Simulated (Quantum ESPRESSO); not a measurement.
Input and output of a zone-centre phonon calculation for Si (Fd-3m, 2 atoms in the cell) (Quantum ESPRESSO).

Level of theory: LDA (PW92), PseudoDojo standard norm-conserving (LDA) pseudopotentials (plane waves; Quantum ESPRESSO).

```
Si
1.0
   -2.72185     0.00000     2.72185
    0.00000     2.72185     2.72185
   -2.72185     2.72185     0.00000
Si
2
Direct
  0.25000   0.25000   0.25000
  0.00000   0.00000   0.00000
```

Reference input (self-consistent single point, DFT, PBE, plane waves, PseudoDojo stringent norm-conserving (PBE) pseudopotentials): ecutwfc = 40 Ry; occupations = smearing; smearing = fermi-dirac; degauss = 0.0036749 Ry; potentials = {Si: Si.upf}; K_POINTS = automatic 8 8 8 0 0 0; conv_thr = 1e-10 Ry; mixing_beta = 0.7. This run's input differs from it in these lines:

```diff
@@ -13,3 +13,3 @@
  ntyp = 1,
- ecutwfc = 40,
+ ecutwfc = 35,
  occupations = 'smearing',
```

Its files differ too (potentials: PseudoDojo standard norm-conserving (LDA)).

Step 2 (ph.x):

```fortran
phonons at the zone centre
&inputph
 prefix = 'si',
 outdir = './work',
 tr2_ph = 1.0d-14,
 fildyn = 'dyn.G',
/
0.0 0.0 0.0
```

Step 3 (dynmat.x):

```fortran
&input
 fildyn = 'dyn.G',
 asr = 'simple',
/
```

The program printed (abridged):

Output of step 1:

```
     Self-consistent Calculation

     iteration #  1     ecut=    35.00 Ry     beta= 0.70

     Threshold (ethr) on eigenvalues was too large:
     Diagonalizing with lowered threshold

     total energy              =     -17.04657025 Ry
     estimated scf accuracy    <       0.05791759 Ry

     iteration #  2     ecut=    35.00 Ry     beta= 0.70

     total energy              =     -17.04973502 Ry
     estimated scf accuracy    <       0.00179011 Ry

     iteration #  3     ecut=    35.00 Ry     beta= 0.70

     total energy              =     -17.04984645 Ry
     estimated scf accuracy    <       0.00004382 Ry

     iteration #  4     ecut=    35.00 Ry     beta= 0.70

     total energy              =     -17.04985485 Ry
     estimated scf accuracy    <       0.00000009 Ry

     iteration #  5     ecut=    35.00 Ry     beta= 0.70

     total energy              =     -17.04985518 Ry
     estimated scf accuracy    <          2.6E-09 Ry

     iteration #  6     ecut=    35.00 Ry     beta= 0.70
     End of self-consistent calculation

     the Fermi energy is     6.2105 ev

!    total energy              =     -17.04985519 Ry
     estimated scf accuracy    <          5.1E-11 Ry
     smearing contrib. (-TS)   =      -0.00000408 Ry
     internal energy E=F+TS    =     -17.04985110 Ry

     convergence has been achieved in   6 iterations

     Forces acting on atoms (cartesian axes, Ry/au):

     atom    1 type  1   force =    -0.00000000    0.00000000   -0.00000000
     atom    2 type  1   force =     0.00000000    0.00000000    0.00000000

     Total force =     0.000000     Total SCF correction =     0.000000

          total   stress  (Ry/bohr**3)                   (kbar)     P=      -24.99
  -0.00016985   0.00000000   0.00000000          -24.99        0.00        0.00
   0.00000000  -0.00016985  -0.00000000            0.00      -24.99       -0.00
   0.00000000  -0.00000000  -0.00016985            0.00       -0.00      -24.99

   JOB DONE.
```

Output of step 2:

```
     Reading xml data from directory:

     ./work/si.save/

     G-vector sticks info
     --------------------
     sticks:   dense  smooth     PW     G-vecs:    dense   smooth      PW
     Sum         511     511    163                 7631     7631    1411

     Reading collected, re-writing distributed wavefunctions in ./work/

     Number and degeneracy of irreps per q-point
       N         xq(1)         xq(2)         xq(3)   N irreps
       1   0.000000000   0.000000000   0.000000000       2
        3   3

     Calculation of q =    0.0000000   0.0000000   0.0000000

     phonons at the zone centre

     bravais-lattice index     =            2
     lattice parameter (alat)  =      10.2871  a.u.
     unit-cell volume          =     272.1568 (a.u.)^3
   [... lines left out ...]
        k(    3) = (  -0.2500000   0.2500000  -0.2500000), wk =   0.0312500
   [... 26 lines left out ...]

     ./Si.upf
     Pseudo is Norm-conserving + core correction, Zval =  4.0
     Using radial grid of 1510 points,  6 beta functions with:

     Mode symmetry, O_h (m-3m)  point group:

     Atomic displacements:
     There are    2 irreducible representations

     Representation     1      3 modes -  To be done

     Representation     2      3 modes -  To be done

     Alpha used in Ewald sum =   1.5000
     Representation #   1 modes #   1   2   3

     Self-consistent Calculation

      iter #   1   av.it.:   5.2
      thresh= 1.000E-02 alpha_mix =  0.700 |ddv_scf|^2 =  3.199E-08

      iter #   2   av.it.:  10.1
      thresh= 1.789E-05 alpha_mix =  0.700 |ddv_scf|^2 =  6.797E-10

   [... 2 blocks of this kind left out ...]

      iter #   5   av.it.:  10.4
      thresh= 3.027E-08 alpha_mix =  0.700 |ddv_scf|^2 =  5.824E-16
     End of self-consistent calculation

     Convergence has been achieved

     Representation #   2 modes #   4   5   6

     Self-consistent Calculation

      iter #   1   av.it.:   5.1
      thresh= 1.000E-02 alpha_mix =  0.700 |ddv_scf|^2 =  2.338E-08

      iter #   2   av.it.:  10.1
      thresh= 1.529E-05 alpha_mix =  0.700 |ddv_scf|^2 =  8.398E-10

   [... 2 blocks of this kind left out ...]

      iter #   5   av.it.:  10.3
      thresh= 2.708E-08 alpha_mix =  0.700 |ddv_scf|^2 =  2.309E-16

     End of self-consistent calculation

     Convergence has been achieved

     Number of q in the star =    1
     List of q in the star:
          1   0.000000000   0.000000000   0.000000000

     Diagonalizing the dynamical matrix

     q = (    0.000000000   0.000000000   0.000000000 )

 **************************************************************************
   [... lines left out ...]
     freq (    3) =      -0.121047 [THz] =      -4.037703 [cm-1]
     freq (    4) =      14.980888 [THz] =     499.708636 [cm-1]
     freq (    5) =      14.980888 [THz] =     499.708636 [cm-1]
     freq (    6) =      14.980888 [THz] =     499.708636 [cm-1]
 **************************************************************************

     Mode symmetry, O_h (m-3m)  point group:

     freq (   1-   3) =         -4.0  [cm-1]   --> T_1u G_15  G_4- I
     freq (   4-   6) =        499.7  [cm-1]   --> T_2g G_25' G_5+ R
   JOB DONE.
```

Output of step 3:

```
     diagonalizing the dynamical matrix ...

 q =      0.00000000     0.00000000     0.00000000
 **************************************************************************
     freq (    1) =       0.000000 [THz] =       0.000000 [cm-1]
 (  0.000000   0.000000     0.707107   0.000000     0.000000   0.000000   )
 (  0.000000   0.000000     0.707107   0.000000     0.000000   0.000000   )
     freq (    2) =       0.000000 [THz] =       0.000000 [cm-1]
 ( -0.707107   0.000000     0.000000   0.000000     0.000000   0.000000   )
 ( -0.707107   0.000000     0.000000   0.000000     0.000000   0.000000   )
     freq (    3) =       0.000000 [THz] =       0.000000 [cm-1]
 (  0.000000   0.000000     0.000000   0.000000     0.707107   0.000000   )
 (  0.000000   0.000000     0.000000   0.000000     0.707107   0.000000   )
     freq (    4) =      14.981377 [THz] =     499.724947 [cm-1]
 (  0.000000   0.000000     0.707107   0.000000     0.000000   0.000000   )
 (  0.000000   0.000000    -0.707107   0.000000     0.000000   0.000000   )
     freq (    5) =      14.981377
     Polarizability (A^3 units)
     multiply by 1.000000 for Clausius-Mossotti correction
         0.000000    0.000000    0.000000
         0.000000    0.000000    0.000000
         0.000000    0.000000    0.000000

     IR activities are in (D/A)^2/amu units

# mode   [cm-1]    [THz]      IR
    1      0.00    0.0000    0.0000
    2      0.00    0.0000    0.0000
    3      0.00    0.0000    0.0000
    4    499.72   14.9814    0.0000
    5    499.72   14.9814    0.0000
    6    499.72   14.9814    0.0000

   JOB DONE.
```

The run converged in 6 iterations. 

Summary of the result:
* **Free energy E − TS**: -231.9751 eV
* **Top of the valence band (on the code's own zero)**: 5.96 eV
* **Gap on the k-point mesh**: 0.54 eV
* **Pressure**: -2.50 GPa
* **Zone-centre frequencies (cm⁻¹; negative means imaginary)**: 0, 0, 0, 500, 500, 500

The starting cell comes from a database of computed structures (which also holds hypothetical and non-ambient phases and stackings), without a prior relaxation at this level.
